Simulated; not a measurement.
Rock-salt CsCl (model structure) was calculated with PBE0 (plane waves, PAW).

Run with plane-wave cutoff 500 eV, 6×6×6 k mesh, gaussian smearing 0.02 eV, scalar-relativistic PAW data made under PBE.

Cell (relaxed with r²SCAN):

Space group Fm-3m (No. 225); a = b = c = 7.0065 Å, α = β = γ = 90.00°

```tsv
atom	site	symmetry	x	y	z
Cs	4a	m-3m	0.0000	0.0000	0.0000
Cl	4b	m-3m	0.5000	0.5000	0.5000
```
(The calculation used a cell of 2 atoms; values per cell refer to that cell.)

### Question
Estimate the band gap that the calculation returns.

### Answer

band gap: 6.91 eV (on the SCF k mesh)

Note: the relaxation could raise the start's symmetry but not lower it, so the cell can be a saddle point.

Spin–orbit coupling is not included.

The computed numbers hold no vibrational or temperature effects.

Cost on a shared machine: about 2.3 core-minutes (a rough figure).

A model structure was made by putting elements into a prototype or built by hand; it is no filed structure, need not be a known phase, and can be a saddle point held by its symmetry.
